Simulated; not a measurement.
A user runs the unnamed code on Cs (Im-3m, 1 atom in the cell) and asks whether the run is sound. The aim is a self-consistent single point with DFT, PBE, plane waves, PAW files.

Cell that was meant: a = 5.4859 Å, b = 5.4859 Å, c = 5.4859 Å, α = 109.47°, β = 109.47°, γ = 109.47°.

Part of the input:

Unnamed-code input:
```yaml
  atoms:
    - { symbol: Cs, position: [0.000000, 0.000000, 0.000000] }
kpoints:
  mp_grid: { grid: [1, 1, 1] }
hamiltonian:
  xc: pbe
  pseudopotentials: { paw: { folder: ./paw }, kind: paw }
```

Output, abridged:

```
WARN basis.ecutwfc = 420 eV, the default
WARN dft: RAYON_NUM_THREADS=1 ignored (pool sized by the plan → 1); use --threads N
   [... lines left out ...]
Bands: 9, of which v1, the nominal top of the filled ones, is band 5 counted from 1 (4 counted from 0)
Symmetry: 48 space group operations
Space group: Im-3m (ITA 229), of the structure as read, at distance tolerance 5.0e-5 Å
k-points: 1
Initial density: superposition of atomic densities (chi_scale 0.1, normalization cell)
Initial wavefunctions: pseudopotential atomic-orbital guess
Eigensolver: davidson
Functional: x = pbe(κ = 0.804, μ = 0.2195149727645171), c = pbe(β = 0.06672455060314922)
SCF iter   1: F=—  HF=-5671.765735 eV  |F-HF|=—  |Δ(HF+E_count)|=         —  Δρ=5.74e-3  dr2=1.78e-2  ethr=3.10e-3  ⟨swp⟩=4.0  Hψ=59  notcnv=0
all-band conjugate gradients solve this SCF's bands
preconditioner: auto → Kerker (q_TF=auto, 1.755 Å⁻¹)
SCF iter   2: F=—  HF=-5671.765678 eV  |F-HF|=—  |Δ(HF+E_count)|=   5.77e-5  S|Δr|=    0.00e0  Δρ=3.10e-3  dr2=7.86e-3  ethr=1.98e-4  ⟨swp⟩=1.0  Hψ=17  notcnv=0
   [... lines left out ...]
SCF iter   4: F=—  HF=-5671.765912 eV  |F-HF|=—  |Δ(HF+E_count)|=   2.14e-4  S|Δr|=    0.00e0  Δρ=7.87e-5  dr2=1.19e-5  ethr=8.35e-6  ⟨swp⟩=3.0  Hψ=13  notcnv=0
SCF iter   5: F=—  HF=-5671.765914 eV  |F-HF|=—  |Δ(HF+E_count)|=   1.82e-6  S|Δr|=    0.00e0  Δρ=1.53e-5  dr2=4.21e-7  ethr=1.32e-7  ⟨swp⟩=2.0  Hψ=13  notcnv=0
SCF iter   6: F=-5671.765914 eV  HF=-5671.765914 eV  |F-HF|=8.24e-8  |Δ(HF+E_count)|=   2.24e-7  S|Δr|=    0.00e0  Δρ=4.31e-6  dr2=3.94e-8  ethr=1.11e-9  ⟨swp⟩=6.0  Hψ=56  notcnv=0
SCF 1 converged in 6 iterations: F = -5671.765914 eV  dr2 = 3.94e-8
Stability not checked (fill_not_monotonic)
Free energy (F): -5671.765914 eV
Internal energy: -5671.676648 eV  (E = F + TS)
E sigma→0 (E₀):  -5671.736159 eV
Entropy (-TS):   -0.089266 eV (-89.266 meV/atom)
Fermi energy:    0.312055 eV
--- Forces (eV/Å), atoms counted from 1 ---
  atom   1  Cs     0.00000000    -0.00000000    -0.00000000
--- Stress (GPa, compression-positive) ---
       -0.046428      -0.000000      -0.000000
        0.000000      -0.046428      -0.000000
       -0.000000       0.000000      -0.046428
  P = ⅓ Tr σ = -0.0464 GPa (-0.464 kbar)
  The stress holds the Pulay correction. Without it, at fixed plane waves, as pw.x and ABINIT print it: P = -0.0467 GPa
```

Problem. Is anything amiss in this input, and did it matter?

Solution. The run is not sound. The fault is a single k-point for a small metallic cell. One k-point cannot sample the Fermi surface of a small cell. To fix it, use a converged k-point mesh. The run converged in 6 iterations without an error; against the sound input the free energy falls by 866 meV/atom and the pressure moves from -0.14 to -0.05 GPa, which is a marked shift for a metal as soft as caesium.

An input that runs soundly differs in these lines (not the only fix; some lines may just follow from the change or write a value another way):
```diff
-  mp_grid: { grid: [1, 1, 1] }
+  mp_grid: { grid: [6, 6, 6] }
```

With that input, the run converged in 7 iterations: free energy E − TS (on the zero of these files) -5670.9003 eV; Fermi level (on the code's own zero) 1.85 eV; pressure -0.14 GPa (DFT, PBE, plane waves, PAW files).

On the sound input: the starting cell comes from a database of computed structures (which also holds hypothetical and non-ambient phases and stackings), without a prior relaxation at this level. Its lattice was rescaled by a random factor within 2.5 % of one. The unnamed code's pressure includes its estimate of the finite-basis (Pulay) stress.
